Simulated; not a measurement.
Start of a relaxation of NiGe (0 1 0) on Si0.75Ge0.25, ordered (0 0 1), B on 2 of 2 substrate sites at each interface (film strained to the substrate, faces as cut), prepared with a machine-learned potential:

```yaml
crystal:
  lattice:
    - [5.53257, 0.00000, 0.09172]
    - [0.00000, 5.53278, -0.01615]
    - [-0.91012, -1.91736, 24.65473]
  atoms:
    - { symbol: Ge, position: [0.06073, 0.05575, 0.18596] }
    - { symbol: Si, position: [0.56159, 0.55302, 0.18498] }
    - { symbol: B, position: [0.79182, 0.30483, 0.03724] }
    - { symbol: B, position: [0.29901, 0.72312, 0.03627] }
    - { symbol: Ge, position: [0.55106, 0.00040, 0.06687] }
    - { symbol: Si, position: [0.06014, 0.51629, 0.07664] }
    - { symbol: Si, position: [0.31605, 0.28019, 0.12976] }
    - { symbol: Si, position: [0.80362, 0.78221, 0.12993] }
    - { symbol: Ge, position: [0.06417, 0.14199, 0.41052] }
    - { symbol: Si, position: [0.56969, 0.63724, 0.40961] }
    - { symbol: Si, position: [0.81281, 0.33180, 0.24163] }
    - { symbol: Si, position: [0.31228, 0.81371, 0.24118] }
    - { symbol: Ge, position: [0.56108, 0.09712, 0.29723] }
    - { symbol: Si, position: [0.06291, 0.59754, 0.29789] }
    - { symbol: Si, position: [0.31553, 0.37297, 0.35394] }
    - { symbol: Si, position: [0.81447, 0.86230, 0.35370] }
    - { symbol: Si, position: [0.82530, 0.42160, 0.46702] }
    - { symbol: Si, position: [0.31224, 0.89661, 0.46379] }
    - { symbol: Ge, position: [0.58385, 0.14806, 0.52276] }
    - { symbol: Si, position: [0.10151, 0.66769, 0.52514] }
    - { symbol: B, position: [0.39087, 0.47443, 0.56032] }
    - { symbol: B, position: [0.82217, 0.88081, 0.55885] }
    - { symbol: Ni, position: [0.17542, 0.14814, 0.69107] }
    - { symbol: Ni, position: [0.16007, 0.49472, 0.61882] }
    - { symbol: Ni, position: [0.75006, 0.52395, 0.56151] }
    - { symbol: Ni, position: [0.67475, 0.02424, 0.69288] }
    - { symbol: Ge, position: [0.00506, 0.73974, 0.69331] }
    - { symbol: Ge, position: [0.50190, 0.80785, 0.61172] }
    - { symbol: Ge, position: [0.90783, 0.15936, 0.61548] }
    - { symbol: Ge, position: [0.49187, 0.42230, 0.68738] }
    - { symbol: Ni, position: [0.19955, 0.17925, 0.83379] }
    - { symbol: Ni, position: [0.21550, 0.53137, 0.76467] }
    - { symbol: Ni, position: [0.70679, 0.65550, 0.75992] }
    - { symbol: Ni, position: [0.69189, 0.04267, 0.83187] }
    - { symbol: Ge, position: [0.01008, 0.76860, 0.83653] }
    - { symbol: Ge, position: [0.38450, 0.93719, 0.75994] }
    - { symbol: Ge, position: [0.89002, 0.25866, 0.76295] }
    - { symbol: Ge, position: [0.51398, 0.47078, 0.83745] }
    - { symbol: Ni, position: [0.08477, 0.33533, 0.98821] }
    - { symbol: Ni, position: [0.22447, 0.57817, 0.90775] }
    - { symbol: Ni, position: [0.72803, 0.69278, 0.91222] }
    - { symbol: Ni, position: [0.69991, 0.07698, 0.97479] }
    - { symbol: Ge, position: [0.07052, 0.87078, 0.97923] }
    - { symbol: Ge, position: [0.40969, 0.98529, 0.90469] }
    - { symbol: Ge, position: [0.90043, 0.29569, 0.90062] }
    - { symbol: Ge, position: [0.52666, 0.49655, 0.98866] }
```

These are PBE (plane waves to 420 eV, PAW) values and carry that method's errors. No spin–orbit coupling; the runs are not spin-polarised. Its k-point mesh 5×5×1, Fermi–Dirac width 0.05 eV.

Held fixed: cell quantities a, b, gamma; free forces relaxed under 0.04 eV/Å.

Question: What does it relax into, and how much energy is released?

Answer: The energy falls by 0.920 eV, and the end has space group P1.

```yaml
crystal:
  lattice:
    - [5.53241, 0.00002, 0.10119]
    - [-0.00019, 5.53280, -0.00505]
    - [-0.86743, -1.86795, 24.62512]
  atoms:
    - { symbol: Ge, position: [0.05510, 0.02239, 0.18501] }
    - { symbol: Si, position: [0.56065, 0.52054, 0.18465] }
    - { symbol: B, position: [0.83609, 0.35422, 0.02412] }
    - { symbol: B, position: [0.26021, 0.69693, 0.03029] }
    - { symbol: Ge, position: [0.52981, 0.96656, 0.06459] }
    - { symbol: Si, position: [0.06810, 0.50040, 0.07924] }
    - { symbol: Si, position: [0.31226, 0.24796, 0.12924] }
    - { symbol: Si, position: [0.79263, 0.75816, 0.12830] }
    - { symbol: Ge, position: [0.07136, 0.09913, 0.40862] }
    - { symbol: Si, position: [0.57810, 0.59839, 0.41038] }
    - { symbol: Si, position: [0.81609, 0.30161, 0.24155] }
    - { symbol: Si, position: [0.30871, 0.78136, 0.24048] }
    - { symbol: Ge, position: [0.56554, 0.06007, 0.29585] }
    - { symbol: Si, position: [0.06848, 0.56102, 0.29838] }
    - { symbol: Si, position: [0.32461, 0.33404, 0.35366] }
    - { symbol: Si, position: [0.81640, 0.82390, 0.35286] }
    - { symbol: Si, position: [0.84072, 0.37989, 0.46586] }
    - { symbol: Si, position: [0.31969, 0.85974, 0.46411] }
    - { symbol: Ge, position: [0.59235, 0.12007, 0.51974] }
    - { symbol: Si, position: [0.10230, 0.63665, 0.52587] }
    - { symbol: B, position: [0.39827, 0.43087, 0.55951] }
    - { symbol: B, position: [0.82342, 0.87036, 0.56076] }
    - { symbol: Ni, position: [0.16364, 0.17806, 0.69498] }
    - { symbol: Ni, position: [0.17598, 0.50834, 0.61760] }
    - { symbol: Ni, position: [0.74866, 0.50665, 0.56399] }
    - { symbol: Ni, position: [0.68294, 0.04651, 0.69452] }
    - { symbol: Ge, position: [0.00587, 0.75640, 0.69156] }
    - { symbol: Ge, position: [0.51745, 0.79237, 0.61992] }
    - { symbol: Ge, position: [0.92473, 0.16389, 0.61478] }
    - { symbol: Ge, position: [0.49483, 0.43440, 0.68983] }
    - { symbol: Ni, position: [0.18983, 0.22028, 0.83619] }
    - { symbol: Ni, position: [0.20163, 0.56973, 0.76673] }
    - { symbol: Ni, position: [0.69684, 0.69236, 0.76071] }
    - { symbol: Ni, position: [0.67809, 0.08854, 0.83529] }
    - { symbol: Ge, position: [0.00097, 0.81343, 0.83599] }
    - { symbol: Ge, position: [0.37388, 0.97556, 0.76272] }
    - { symbol: Ge, position: [0.88052, 0.28974, 0.76552] }
    - { symbol: Ge, position: [0.50933, 0.50604, 0.83600] }
    - { symbol: Ni, position: [0.16600, 0.31766, 0.98232] }
    - { symbol: Ni, position: [0.21201, 0.62565, 0.90585] }
    - { symbol: Ni, position: [0.70867, 0.73988, 0.90867] }
    - { symbol: Ni, position: [0.68511, 0.10461, 0.98011] }
    - { symbol: Ge, position: [0.03372, 0.88087, 0.97987] }
    - { symbol: Ge, position: [0.38092, 0.03882, 0.91055] }
    - { symbol: Ge, position: [0.88911, 0.33560, 0.90526] }
    - { symbol: Ge, position: [0.55506, 0.54593, 0.98463] }
```
